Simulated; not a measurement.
# What biaxial strain −0.75 %, plane normal [001], relaxed out of plane does to GaCuSe2

The parent structure is GaCuSe2 in the chalcopyrite structure (space group I-42d, No. 122; a = 5.6718 Å, c = 11.2626 Å). Axes: x, y, z lie along a, b, c of the conventional cell.

Modification: biaxial strain −0.75 %, plane normal [001], relaxed out of plane (Cartesian); in-plane vectors clamped, the third vector and the atoms free.

Calculations: PBE, no spin-orbit coupling. k-mesh 8×8×8 (Γ-centred); smearing 0.05 eV (Fermi–Dirac).

The shortest interatomic distance decreases by 0.007 Å to 2.423 Å and the energy grows by 0.6 meV/atom. The pressure (mean of the normal stresses, compression positive) goes from zero to 0.4 GPa and the band gap remains zero. The out-of-plane strain comes out as +0.85 % (rough) and the mean in-plane stress (compression positive) comes out as +0.6 GPa (rough).

Without a gap, meshes like the base's 8×8×8 leave anisotropic stresses uncertain by several tenths of a GPa, and small strain energies with them. No phonon test of stability was made. All final runs are without spin polarisation. Gaps under 0.05 eV, about the width of the smearing, are given as zero. A zero or small gap of GaCuSe2 can be the functional's error rather than a property of the material.
